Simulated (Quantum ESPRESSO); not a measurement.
Quantum ESPRESSO run on a (100) slab of KZnF3 (cut from a parent of space group no. 221; 10 atoms in the cell): self-consistent single point

Computed with PBE, PseudoDojo stringent norm-conserving (PBE) pseudopotentials (plane waves; Quantum ESPRESSO 7.5).

Input:

```fortran
&CONTROL
    calculation = 'scf',
    prefix = 'kznf3',
    outdir = './out',
    pseudo_dir = './',
    tprnfor = .true.,
    tstress = .true.,
/
&SYSTEM
    ibrav = 6,
    A = 4.03082600,
    C = 18.07110000,
    nat = 10,
    ntyp = 3,
    ecutwfc = 85,
    occupations = 'smearing',
    smearing = 'gauss',
    degauss = 0.0147,
/
&ELECTRONS
    conv_thr = 1e-10,
    mixing_beta = 0.3,
    mixing_mode = 'local-TF',
/
ATOMIC_SPECIES
K     39.0983  K.upf
Zn    65.3800  Zn.upf
F     18.9984  F.upf
ATOMIC_POSITIONS {angstrom}
K     0.00000000    0.00000000    8.02369490
K     0.00000000    0.00000000   12.07109724
Zn    2.01541300    2.01541300    6.00000276
Zn    2.01541300    2.01541300   10.04740510
F     2.01541300    2.01541300    8.02369490
F     0.00000000    2.01541300    6.00000276
F     2.01541300    0.00000000    6.00000276
F     2.01541300    2.01541300   12.07109724
F     0.00000000    2.01541300   10.04740510
F     2.01541300    0.00000000   10.04740510
K_POINTS {automatic}
4 4 1  0 0 0
```

Output (repeated stretches shortened):

```
     G-vector sticks info
     --------------------
     sticks:   dense  smooth     PW     G-vecs:    dense   smooth      PW
     Sum        1565    1565    437               209821   209821   31543

     bravais-lattice index     =            6
     lattice parameter (alat)  =       7.6172  a.u.
     unit-cell volume          =    1981.3869 (a.u.)^3
     number of atoms/cell      =           10
     number of atomic types    =            3
     number of electrons       =       100.00
     number of Kohn-Sham states=           60
     kinetic-energy cutoff     =      85.0000  Ry
     charge density cutoff     =     340.0000  Ry
     scf convergence threshold =      1.0E-10
     mixing beta               =       0.3000
     number of iterations used =            8  local-TF  mixing
     Exchange-correlation= PBE
                           (   1   4   3   4   0   0   0)

     crystal axes: (cart. coord. in units of alat)
               a(1) = (   1.000000   0.000000   0.000000 )
               a(2) = (   0.000000   1.000000   0.000000 )
               a(3) = (   0.000000   0.000000   4.483225 )

     reciprocal axes: (cart. coord. in units 2 pi/alat)
               b(1) = (  1.000000  0.000000  0.000000 )
               b(2) = (  0.000000  1.000000  0.000000 )
               b(3) = (  0.000000  0.000000  0.223054 )

     ./K.upf
     Pseudo is Norm-conserving + core correction, Zval =  9.0
     Using radial grid of 2222 points,  6 beta functions with:

     ./Zn.upf
     Pseudo is Norm-conserving + core correction, Zval = 20.0
     Using radial grid of 1326 points,  6 beta functions with:

     ./F.upf
     Pseudo is Norm-conserving + core correction, Zval =  7.0
     Using radial grid of  832 points,  5 beta functions with:

     atomic species   valence    mass     pseudopotential
     K                 9.00    39.09830     K ( 1.00)
     Zn               20.00    65.38000     Zn( 1.00)
     F                 7.00    18.99840     F ( 1.00)

      8 Sym. Ops. (no inversion) found

   Cartesian axes

     site n.     atom                  positions (alat units)
         1        K      tau(   1) = (   0.0000000   0.0000000   1.9905833  )
         2        K      tau(   2) = (   0.0000000   0.0000000   2.9946957  )
         3        Zn     tau(   3) = (   0.5000000   0.5000000   1.4885293  )
         4        Zn     tau(   4) = (   0.5000000   0.5000000   2.4926417  )
         5        F      tau(   5) = (   0.5000000   0.5000000   1.9905833  )
         6        F      tau(   6) = (   0.0000000   0.5000000   1.4885293  )
         7        F      tau(   7) = (   0.5000000   0.0000000   1.4885293  )
         8        F      tau(   8) = (   0.5000000   0.5000000   2.9946957  )
         9        F      tau(   9) = (   0.0000000   0.5000000   2.4926417  )
        10        F      tau(  10) = (   0.5000000   0.0000000   2.4926417  )

     number of k points=     6  Gaussian smearing, width (Ry)=  0.0147
                       cart. coord. in units 2pi/alat
        k(    1) = (   0.0000000   0.0000000   0.0000000), wk =   0.1250000
        k(    2) = (   0.0000000   0.2500000   0.0000000), wk =   0.5000000
        k(    3) = (   0.0000000  -0.5000000   0.0000000), wk =   0.2500000
        k(    4) = (   0.2500000   0.2500000   0.0000000), wk =   0.5000000
        k(    5) = (   0.2500000  -0.5000000   0.0000000), wk =   0.5000000
        k(    6) = (  -0.5000000  -0.5000000   0.0000000), wk =   0.1250000

     Dense  grid:   209821 G-vectors     FFT dimensions: (  45,  45, 216)

     Initial potential from superposition of free atoms

     starting charge      99.9612, renormalised to     100.0000

     negative rho (up, down):  2.322E-05 0.000E+00

     Self-consistent Calculation

     iteration #  1     ecut=    85.00 Ry     beta= 0.30
     Davidson diagonalization with overlap
     ethr =  1.00E-02,  avg # of iterations =  7.0

     negative rho (up, down):  1.012E-08 0.000E+00

     total energy              =   -1253.19773636 Ry
     estimated scf accuracy    <       1.21174536 Ry

     iteration #  2     ecut=    85.00 Ry     beta= 0.30
     Davidson diagonalization with overlap
     ethr =  1.21E-03,  avg # of iterations =  1.8

     total energy              =   -1252.99433974 Ry
     estimated scf accuracy    <       0.57670422 Ry

     iteration #  3     ecut=    85.00 Ry     beta= 0.30
     Davidson diagonalization with overlap
     ethr =  5.77E-04,  avg # of iterations =  5.0

     total energy              =   -1253.05456622 Ry
     estimated scf accuracy    <       0.09170442 Ry

   [... 23 blocks of this kind left out ...]

     iteration # 27     ecut=    85.00 Ry     beta= 0.30
     Davidson diagonalization with overlap
     ethr =  1.73E-13,  avg # of iterations =  2.0

     negative rho (up, down):  3.180E-07 0.000E+00

     total energy              =   -1253.04300000 Ry
     estimated scf accuracy    <          1.3E-10 Ry

     iteration # 28     ecut=    85.00 Ry     beta= 0.30
     Davidson diagonalization with overlap
     ethr =  1.27E-13,  avg # of iterations =  2.0

     End of self-consistent calculation

          k = 0.0000 0.0000 0.0000 ( 26109 PWs)   bands (ev):

  -123.9664-122.9674 -78.2218 -78.1028 -78.1028 -77.1650 -77.1650 -77.1511
   -28.3596 -27.6928 -22.1998 -22.0794 -21.7078 -21.6560 -21.5561 -20.7741
   -11.9157 -11.7647 -11.7647 -11.1744 -11.1734 -11.1734  -6.0066  -5.1130
    -5.1130  -4.9259  -4.8298  -4.8298  -4.7022  -4.7022  -4.6149  -4.5867
    -4.2661  -4.2661  -4.0956  -3.9721  -3.7329  -3.5301  -2.8627  -2.7544
    -2.6845  -2.6845  -2.6308  -2.6308  -2.6193  -2.5368  -2.5368  -2.1350
    -1.9675  -1.9675   2.4133   3.5978   4.6261   5.4837   6.1433   7.6205
     7.6546   7.9688   8.4808   8.5517

          k = 0.0000 0.2500 0.0000 ( 26192 PWs)   bands (ev):

  -123.9664-122.9674 -78.2218 -78.1028 -78.1028 -77.1650 -77.1650 -77.1511
   -28.3520 -27.6826 -22.1278 -21.9945 -21.7230 -21.6919 -21.6052 -20.7857
   -11.9150 -11.7954 -11.7477 -11.2019 -11.1798 -11.1506  -6.1033  -6.0257
    -5.6272  -5.2919  -5.1363  -5.0946  -4.7108  -4.6401  -4.6387  -4.5837
    -4.2736  -4.2481  -3.9706  -3.5269  -3.3706  -3.2174  -2.9348  -2.8883
    -2.8044  -2.6640  -2.6525  -2.6043  -2.5667  -2.4889  -2.3498  -2.0595
    -2.0348  -1.4491   3.3190   4.2657   5.3287   6.0514   6.7301   7.7282
     8.1566   8.2792   8.6988   8.9623

   [... 4 blocks of this kind left out ...]

     the Fermi energy is     0.3154 ev

!    total energy              =   -1253.04300000 Ry
     estimated scf accuracy    <          7.6E-11 Ry
     smearing contrib. (-TS)   =      -0.00000000 Ry
     internal energy E=F+TS    =   -1253.04300000 Ry

     The total energy is F=E-TS. E is the sum of the following terms:
     one-electron contribution =   -4871.14139576 Ry
     hartree contribution      =    2456.85517195 Ry
     xc contribution           =    -182.47390713 Ry
     ewald contribution        =    1343.71713094 Ry

     convergence has been achieved in  28 iterations

     Forces acting on atoms (cartesian axes, Ry/au):

     atom    1 type  1   force =     0.00000000    0.00000000   -0.00231431
     atom    2 type  1   force =     0.00000000    0.00000000   -0.00751861
     atom    3 type  2   force =     0.00000000    0.00000000    0.01406833
     atom    4 type  2   force =     0.00000000    0.00000000    0.01573382
     atom    5 type  3   force =     0.00000000    0.00000000   -0.00668152
     atom    6 type  3   force =     0.00000000    0.00000000   -0.01288721
     atom    7 type  3   force =     0.00000000    0.00000000   -0.01288721
     atom    8 type  3   force =     0.00000000    0.00000000    0.01464473
     atom    9 type  3   force =     0.00000000    0.00000000   -0.00107900
     atom   10 type  3   force =     0.00000000    0.00000000   -0.00107900

     Total force =     0.033181     Total SCF correction =     0.000041

          total   stress  (Ry/bohr**3)                   (kbar)     P=        7.22
   0.00003579   0.00000000   0.00000000            5.26        0.00        0.00
   0.00000000   0.00003579   0.00000000            0.00        5.26        0.00
   0.00000000   0.00000000   0.00007568            0.00        0.00       11.13

   JOB DONE.
```

The run converged in 28 iterations.

The starting cell comes from a database of computed structures (which also holds hypothetical and non-ambient phases and stackings), without a prior relaxation at this level. The slab is cut from that crystal, and its faces are unrelaxed. Its lattice was rescaled in the plane by a random factor within 2.5 % of one. Spin polarisation is off, though cut faces can carry moments; a gap of a slab can lie between surface states. The two faces of this cut differ, and no dipole correction was used.

Cost on one core of a shared machine: roughly 5 min.
